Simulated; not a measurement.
## Metal contacts to Mg2Si

Periodic stacks without vacuum, cut from bulk faces, the film strained to the host, the lowest start of each (left out: tilted potentials, unlike interfaces, a Fermi level in a band); PBE edges.

Level of theory: PBE (plane waves to 420 eV, PAW). Spin–orbit coupling is left out; the runs are not spin-polarised.

```tsv
contact	faces of host and metal	film strain (%)	spacing (Å)	hole barrier (eV)	electron barrier (eV)
fcc Al (1 1 1) on antifluorite Mg2Si (1 1 1)	Mg/Mg, Al/Al	+3.1	1.86	0.06	0.16
bcc Mo (0 0 1) on antifluorite Mg2Si (0 0 1)	Si/Si, Mo/Mo	+0.7	1.27	0.08	0.14
bcc W (0 0 1) on antifluorite Mg2Si (0 0 1)	Mg/Mg, W/W	-0.1	(withheld)	(withheld)	(withheld)
```

Question: Complete the blanks.

Answer: 
- bcc W (0 0 1) on antifluorite Mg2Si (0 0 1), spacing (Å): 1.81
- bcc W (0 0 1) on antifluorite Mg2Si (0 0 1), hole barrier (eV): 0.12
- bcc W (0 0 1) on antifluorite Mg2Si (0 0 1), electron barrier (eV): 0.10
